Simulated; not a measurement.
Consider AlN in the zinc blende structure (space group F-43m, No. 216; a = 4.4025 Å). Axes: x, y, z lie along the cube axes.

(Cell as relaxed with PBE.)

Levels (PAW, earlier PAW set): PBE (420 eV, scalar-relativistic without spin-orbit coupling); r2SCAN (500 eV, no spin-orbit coupling).

Each level relaxes its own structure.

```tsv
base	PBE	r2SCAN
volume per atom	10.67 Å³	10.43 Å³
lattice parameter a	8.320 bohr	8.257 bohr
band gap	3.31 eV	3.93 eV
```

Modification: a free-standing slab of 2 layers (4 atoms, 2 a layer) is cut normal to [110], with 15 Å of vacuum and the in-plane cell held at bulk.

```json
[
 {"quantity": "shift of the gap caused by the change", "PBE": "-0.46 eV", "r2SCAN": "[?]"},
 {"quantity": "smallest direct gap", "PBE": "3.19 eV", "r2SCAN": "[?]"},
 {"quantity": "shortest interatomic distance", "PBE": "3.354 bohr", "r2SCAN": "[?]"}
]
```

**Question.** What does r2SCAN give?

**Answer.** 
- shift of the gap caused by the change, r2SCAN: -0.56 eV
- smallest direct gap, r2SCAN: 3.71 eV
- shortest interatomic distance, r2SCAN: 3.326 bohr

PBE's shift of the gap caused by the change lies 0.10 eV above r2SCAN's; PBE's smallest direct gap lies 0.52 eV below r2SCAN's; PBE's shortest interatomic distance lies 0.0286 bohr above r2SCAN's (0.9 %). Neither level is exact; r2SCAN is the comparison here, not a measurement.

Whether these cells are dynamically stable was not tested. This is not the structure that AlN has at room temperature and ambient pressure.
